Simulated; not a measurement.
# Rb: energy against volume

Rb (bcc, Im-3m, 86.464 Å³/atom at rest, cube axes along x, y and z) under an equal strain ε along all three axes. PBEsol in a plane-wave DFT program (PAW, default set), 420 eV, 17×17×17 Γ-centred mesh, Fermi-Dirac smearing 0.10 eV; ions are relaxed within the symmetry of each cell.

Here V stands for volume and E for E less E0.

```csv
volume (Å³/atom),E less E0 (meV/atom),pressure (GPa)
81.379,2.77,0.20
82.631,1.49,0.14
83.896,0.61,0.09
85.174,0.12,0.05
86.464,0.00,0.00
87.768,0.23,-0.04
89.084,0.81,-0.08
90.414,1.71,-0.12
91.756,2.93,-0.15
94.482,?,?
```

Taking the third-order Birch-Murnaghan form, a cubic in V^(-2/3) for E over the 9 complete rows: With u = V^(-2/3) - 0.0512, the rows have u = 0.0020507, 0.0015114, 0.0009802, 0.0004569, -0.0000581, -0.0005660, -0.0010659, -0.0015587, -0.0020439. Least squares gives E = -0.006 - 35.6·u + 681427·u² - 1904272·u³. Residuals (row less fit): 0.000, 0.000, -0.002, 0.000, 0.002, -0.003, 0.002, -0.002, 0.000; standard error 0.002 (degrees of freedom: 5). Its minimum lies at u = 0.0000261, so V0 = (0.0512261)^(-3/2) = 86.25. There d²E/du² = 1363000 and d³E/du³ = -1.143e7, so B0 = (4/9) × 86.25^(-7/3) × 1363000 × 0.160218 = 2.95 GPa (the last factor turns the table's units into GPa).

Task: Predict the withheld E at V = 94.482 from the fit, and compare with the calculation.

Result: u = -0.0029941, so E = -0.006 - 35.6 × (-0.0029941) + 681427 × (-0.0029941)² - 1904272 × (-0.0029941)³ = 6.260 meV/atom. The calculation gives 6.26 meV/atom, which the fit meets to the printed digits. The row lies outside the fitted rows, so this is an extrapolation. The fitted rows scatter only by rounding.

In a metal these values are sensitive to mesh and smearing; energies are taken to zero smearing, stresses follow the free energy. Other structures, which can take over under pressure, weren't tried. Rows are the converged runs of the series near zero and its far end; series whose fitted rows scatter by over a few per cent of the range, as at a crossing or softening among them, aren't shown in this form.
